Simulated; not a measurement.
**KI under a change: biaxial strain −2.08 %, plane normal [111], relaxed out of plane**

Base system: KI in the rock salt structure (space group Fm-3m, No. 225; a = 7.006 Å). Axes: x, y, z lie along the cube axes.

Now apply this change: compressive biaxial strain of 2.08 % in the plane normal to [111], as in epitaxy on a mismatched substrate; the out-of-plane cell vector and the atoms relax.

All numbers come from PBEsol/PAW, no SOC. k-mesh 8×8×8 (Γ-centred); smearing 0.05 eV (Fermi–Dirac).

| quantity | base | changed | shift |
|---|---|---|---|
| shortest interatomic distance | 350.3 pm | 348.3 pm | -1.95 pm |
| energy relative to the base (free energy F) | 0 meV/atom | +1.9 meV/atom | +1.9 meV/atom |
| band gap | 3.87 eV | 3.86 eV | -0.01 eV |
| gap character | direct at Γ | direct at Γ | – |
| electron mass | 0.32 mₑ (at Γ) | 0.30 mₑ out of plane, 0.32 mₑ in plane (at Γ) | – |
| valence-band top at Γ (three highest levels, from the VBM) | 0.00, 0.00, 0.00 eV | 0.00, 0.00, -0.13 eV | – |
| valley order (the lowest conduction-band minima on the path, energy above the VBM, named in the base's zone) | Γ 3.87 eV; X along ⟨100⟩ 4.79 eV | Γ 3.86 eV; X along [010] 4.71 eV | – |
| out-of-plane strain | – | +2.42 % | – |
| ratio −ε⊥/ε∥ | – | 1.16 | – |
| mean in-plane stress (compression positive) | – | +0.3 GPa | – |

Spin-orbit coupling, missing from the scalar runs, can matter with I. Masses are band curvatures over ±0.01 Å⁻¹ around the edge. No phonon test of stability was made. Labels are those of the standard path for the cell's own space group.
